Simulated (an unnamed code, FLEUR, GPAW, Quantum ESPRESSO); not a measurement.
**Code comparison for YCo2 (Fd-3m, 6 atoms in the cell)**

Self-consistent single point.

```xyz
6
Lattice="0.0000 3.5328 3.5328 3.5328 0.0000 3.5328 3.5328 3.5328 0.0000" Properties=species:S:1:pos:R:3 pbc="T T T"
Y      3.5328     3.5328     3.5328
Y      5.2992     5.2992     5.2992
Co     2.6496     2.6496     0.8832
Co     2.6496     0.8832     2.6496
Co     0.8832     0.8832     0.8832
Co     0.8832     2.6496     2.6496
```
Moments meant for the start (each program seeds them in its own way; μB, in the order of the atoms Y Y Co Co Co Co): 1.0 1.0 3.0 3.0 3.0 3.0.

All programs got the same cell, k-point mesh and kind of occupations, and the same starting moments (in the unnamed code's words: kpoints.mp_grid.grid = 6 6 6; magnetization.spin_polarized = true; scf.occupations.method = gaussian; scf.occupations.width = 0.1 eV); potentials, basis and cutoffs are each program's usual ones.

```json
[
 {"code": "Quantum ESPRESSO", "model": "LDA (PZ), PSlibrary PAW (LDA) pseudopotentials", "pressure (GPa)": "-8.93", "size of the net moment (μB/atom)": "0.07", "cutoff": "55 Ry"},
 {"code": "unnamed code", "model": "LDA (PW92), PAW files made with PBE", "pressure (GPa)": "-8.85", "size of the net moment (μB/atom)": "0.10", "cutoff": "default"},
 {"code": "GPAW", "model": "LDA (Perdew-Wang 92), GPAW PAW datasets LDA (gpaw-data 1.0.1)", "pressure (GPa)": "-6.88", "size of the net moment (μB/atom)": "0.46", "cutoff": "850 eV"},
 {"code": "FLEUR", "model": "LDA (Vosko-Wilk-Nusair), all-electron FLAPW (FLEUR), scalar-relativistic valence", "pressure (GPa)": "–", "size of the net moment (μB/atom)": "0.45", "cutoff": "Kmax 3.8 1/bohr"}
]
```

A dash marks a value that a program does not give, or that is left out as unsure.

The spread over the programs that give each value: pressure within 2.05 GPa; size of the net moment within 0.39 μB/atom.

The starting cell comes from a database of computed structures (which also holds hypothetical and non-ambient phases and stackings), without a prior relaxation at this level. Its lattice was rescaled by a random factor within 2.5 % of one. On the unnamed code's run: The moments shrank to a small part of their start, a low-spin state that need not be the lowest. The program warned that a starting moment was not kept. In the base run, with a pressure of about -9 GPa the cell is away from its equilibrium volume at this level.

**Question.** Why do the programs differ, and what cannot be compared?

**Answer.** The programs ended in different magnetic states: Quantum ESPRESSO and the unnamed code nearly lost the moment (0.07 and 0.10 μB/atom), while GPAW and FLEUR kept a larger one (0.46 and 0.45). Their pressures therefore don't belong to one state and can't test the programs against each other. Further differences can come from the potentials, where these differ, and from what each basis and cutoff leave unconverged. The valence holds different numbers of electrons (Quantum ESPRESSO 58, the unnamed code 90, GPAW 58, FLEUR 82). The zero of total energies and Fermi levels follows the potentials and each program's conventions, so they are not compared here. FLEUR treats all electrons, but the usual bases taken here (sphere radii, linearisation, local orbitals, empty states) were not tested for convergence, so the values are no reference for the others. The unnamed code's pressure is given at a fixed set of plane waves, as the other plane-wave codes print theirs; with its correction for the finite basis it is -8.80 GPa. The same LDA comes in different parametrisations, which differ slightly. Site moments depend on each program's spheres or projections; the total moment of the cell does not. In the pressure, GPAW (by 1.97) lies more than 1 GPa from the median of the plane-wave programs, but it is also the only one of them in the state with the larger moment.

Left out of this page: ABINIT and Elk (stopped by limits of time or memory).

Keys are those of the unnamed code.
